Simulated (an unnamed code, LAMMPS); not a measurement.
# Crystalline C (diamond), 1728 atoms, one frame of classical dynamics at 300 K, cell scaled from the potential's lattice parameter to the PBE one and held

Cell 21.43 × 21.43 × 21.43 Å, C1728, 1728 atoms. Prepared with Erhart-Albe potential (SiC_Erhart-Albe.tersoff) run with LAMMPS: 30 ps at 300 K at fixed volume, last frame. 

Reference forces: the unnamed code with PBE, support functions at accuracy medium on the grid of 420 eV, root mean square 0.896 eV/Å, very roughly 23 core-hours. Code of the cheap level: LAMMPS.

```tsv
level	force error, rms (eV/Å)	slope of its forces against PBE's
classical potential, Erhart-Albe potential (SiC_Erhart-Albe.tersoff)	…	1.49
```

**Question.** Fill in the missing entries.

**Answer.** 
- classical potential, Erhart-Albe potential (SiC_Erhart-Albe.tersoff), force error, rms (eV/Å): 0.460
